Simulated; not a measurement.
## Generalised stacking-fault line: BN (wurtzite, the less common polytype), pyramidal I {10-11} plane, cut in the gap of 0.41 Å between B and N layers, slip along 1/3<11-20>

These are PBE (plane waves to 420 eV, PAW) values and carry that method's errors.

One fault in a tilted periodic cell of 32 layers (15.679 Å high, held); atoms relax along the normal alone, which with the held height raises the peaks somewhat. Slip vector 2.554 Å long. k-points: Γ-centred 11×6×2 mesh; occupations: Fermi-Dirac, 0.050 eV; spin polarisation not allowed. Scalar-relativistic, no spin-orbit coupling.

```
fraction of slip | γ (mJ/m²)
    0.000 |  0
    0.083 | ## 970
    0.167 | ######## 3467
    0.250 | ################ 6495
    0.333 | ####################### 9402
    0.417 | ############################ 11629
    0.500 | ############################## 12488
    0.583 | ############################ 11629
    0.667 | ####################### 9402
    0.750 | ################ 6495
    0.833 | ######## 3467
    0.917 | ## 970
```

```
Item                                                                                                  Value
--------------------------------------------------------------------------  -------------------------------
highest fault energy on the line                                            12500 mJ/m² at 0.50 of the slip
inner minima (faults that can rest on this line)                                none on the points computed
steepest rise (ideal shear stress of rigid slip, from neighbouring points)                          140 GPa
pressure of the held cell at the peak                                                              9.40 GPa
```
